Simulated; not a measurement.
Take BaZrO$_{3}$ in the cubic perovskite structure (space group Pm-3m, No. 221) as the base.

```yaml
crystal:
  lattice:
    - [4.22716, 0.00000, 0.00000]
    - [0.00000, 4.22716, 0.00000]
    - [0.00000, 0.00000, 4.22716]
  atoms:
    - { symbol: Ba, position: [0.00000, 0.00000, 0.00000] }
    - { symbol: Zr, position: [0.50000, 0.50000, 0.50000] }
    - { symbol: O, position: [0.50000, 0.00000, 0.50000] }
    - { symbol: O, position: [0.00000, 0.50000, 0.50000] }
    - { symbol: O, position: [0.50000, 0.50000, 0.00000] }
```

Cartesian axes are those of the cell as printed.

Method: PBE, spin-orbit coupling left out.

Before the change:

The pressure is 0.01 GPa and the smallest direct gap is 3.40 eV.

One thing is altered: the cell is compressed by 0.60 % along z with no lateral relaxation, atoms relaxed at fixed cell.

Question: What does the calculation give for the pressure after the change?

Answer: The pressure (mean of the normal stresses, compression positive) grows by 0.92 GPa, from 0.01 GPa to 0.93 GPa.

Question: Predict the new electron mass.

Answer: The electron mass amounts to 2.8 mₑ along z, 0.36 mₑ across (at Γ).

Question: Predict the new energy relative to the base.

Answer: The energy rises by 0.5 meV/atom.

Question: Estimate the effect on the smallest direct gap.

Answer: The smallest direct gap falls by 0.016 eV (3.40 eV → 3.39 eV).

The cells carry an imposed strain or load. Effective masses come from finite differences of ±0.01 Å⁻¹. No phonon test of stability was made.
